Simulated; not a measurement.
A calculation on L1₀ (CuAu-type) FePd returned lattice constant a 2.750 Å, lattice parameter c 3.715 Å, formation enthalpy -0.410 eV/atom, magnetic moment 3.58 μB.

Problem. Which level of theory produced these numbers?
A. r²SCAN0
B. RPBE
C. BLYP
D. LDA

Solution. A, r²SCAN0

The others give: LDA 2.635 Å, 3.672 Å, 0.010 eV/atom, 2.80 μB; BLYP 2.761 Å, 3.832 Å, -0.055 eV/atom, 3.01 μB; RPBE 2.741 Å, 3.804 Å, -0.083 eV/atom, 3.08 μB.

Unless a cell is named, each level is at its own relaxed cell (BLYP 14.61, LDA 12.75, r²SCAN0 14.05, RPBE 14.29 Å³/atom).

Spin-polarised runs: LDA (parallel moments), BLYP (parallel moments), RPBE (parallel moments), r²SCAN0 (parallel moments).

Caveats: an element that serves as reference has a cell well above its measured volume (BLYP). The program's density-functional and Hartree–Fock values are scalar-relativistic unless marked +SOC, with PAW data made under PBE.
